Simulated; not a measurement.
Unnamed-code run on HgPt3 (Cmm2, 4 atoms in the cell): self-consistent single point.

Method of the run: PBEsol, default PAW files made with PBE (plane waves; the unnamed code).

```yaml
crystal:
  lattice:
    - [2.90564, -3.96068, 0.00000]
    - [2.90564, 3.96068, 0.00000]
    - [0.00000, 0.00000, 2.89696]
  atoms:
    - { symbol: Hg, position: [0.00000, 0.00000, 0.01726] }
    - { symbol: Pt, position: [0.50000, 0.50000, 0.00000] }
    - { symbol: Pt, position: [0.00000, 0.50000, 0.50000] }
    - { symbol: Pt, position: [0.50000, 0.00000, 0.50000] }
```

Reference input (self-consistent single point, DFT, PBEsol, plane waves, default PAW files made with PBE): basis.ecutwfc = 420 eV; kpoints.mp_grid.grid = 6 6 9; hamiltonian.xc = pbesol; hamiltonian.pseudopotentials = {kind: paw} (the program's default PAW files); scf.occupations.method = fermi_dirac; scf.occupations.width = 0.1 eV. This run's input differs from it in these lines:

Unnamed-code input:
```diff
@@ -12,3 +12,3 @@
 basis:
-  ecutwfc: 420.0 eV
+  ecutwfc: 170.0 eV
 kpoints:
```

Log, with long lists cut:

```
SCF iter   1: F=—  HF=-50720.915686 eV  |F-HF|=—  |Δ(HF+E_count)|=         —  Δρ=3.00e-1  dr2=3.93e1  ethr=1.77e-3  ⟨swp⟩=5.7  Hψ=8980  notcnv=0  defer=14
all-band conjugate gradients solve this SCF's bands
preconditioner: auto → Kerker (q_TF=auto, 2.776 Å⁻¹)
SCF iter   2: F=—  HF=-50708.023645 eV  |F-HF|=—  |Δ(HF+E_count)|=    1.29e1  Δρ=1.65e-1  dr2=1.14e1  ethr=1.77e-3  ⟨swp⟩=2.0  Hψ=6297  notcnv=0  defer=75
   [... lines left out ...]
SCF iter   6: F=—  HF=-50702.684801 eV  |F-HF|=—  |Δ(HF+E_count)|=   5.80e-5  Δρ=1.53e-4  dr2=5.22e-5  ethr=6.27e-7  ⟨swp⟩=1.2  Hψ=2910  notcnv=0  defer=76
SCF iter   7: F=—  HF=-50702.684515 eV  |F-HF|=—  |Δ(HF+E_count)|=   2.85e-4  Δρ=5.27e-5  dr2=4.75e-6  ethr=7.06e-8  ⟨swp⟩=1.9  Hψ=3187  notcnv=0  defer=76
SCF iter   8: F=—  HF=-50702.684514 eV  |F-HF|=—  |Δ(HF+E_count)|=   1.08e-6  Δρ=1.23e-5  dr2=1.12e-7  ethr=6.41e-9  ⟨swp⟩=2.2  Hψ=3764  notcnv=0  defer=76
SCF iter   9: F=-50702.684514 eV  HF=-50702.684514 eV  |F-HF|=1.38e-10  |Δ(HF+E_count)|=   1.56e-8  Δρ=2.83e-6  dr2=3.44e-9  ethr=1.35e-10  ⟨swp⟩=7.9  Hψ=8942  notcnv=0
SCF 1 converged in 9 iterations: F = -50702.684514 eV  dr2 = 3.44e-9
Free energy (F): -50702.684514 eV
Internal energy: -50702.551833 eV  (E = F + TS)
E sigma→0 (E₀):  -50702.618174 eV
Entropy (-TS):   -0.132681 eV (-33.170 meV/atom)
Fermi energy:    20.643371 eV
--- Forces (eV/Å), atoms counted from 1 ---
  atom   1  Hg     0.00000000     0.00000000     0.13148425
  atom   2  Pt     0.00000000     0.00000000    -0.03895804
  atom   3  Pt    -0.00000000     0.00000000    -0.04627639
  atom   4  Pt     0.00000000     0.00000000    -0.04627639
--- Stress (GPa, compression-positive) ---
      -68.045587       0.000000       0.000000
        0.000000     -78.740551       0.000000
        0.000000       0.000000     -65.780993
  P = ⅓ Tr σ = -70.8557 GPa (-708.557 kbar)
  The stress holds the Pulay correction. Without it, at fixed plane waves, as pw.x and ABINIT print it: P = -1057.8348 GPa
```

The run converged in 9 iterations. Against the reference run the free energy goes up by 29.2 eV/atom, the pressure goes from -8.27 to -70.86 GPa and the largest force, that on Hg along z, reverses its sign, from -0.175 to +0.131 eV/Å.

The starting cell comes from a database of computed structures (which also holds hypothetical and non-ambient phases and stackings), without a prior relaxation at this level. Its lattice was rescaled by up to half a per cent. One atom was moved a little off its site on purpose. Spin polarisation is off. The unnamed code's pressure includes its estimate of the finite-basis (Pulay) stress. Without the estimate this run gives -1057.83 GPa. The cutoff lies below the one recommended for these files.
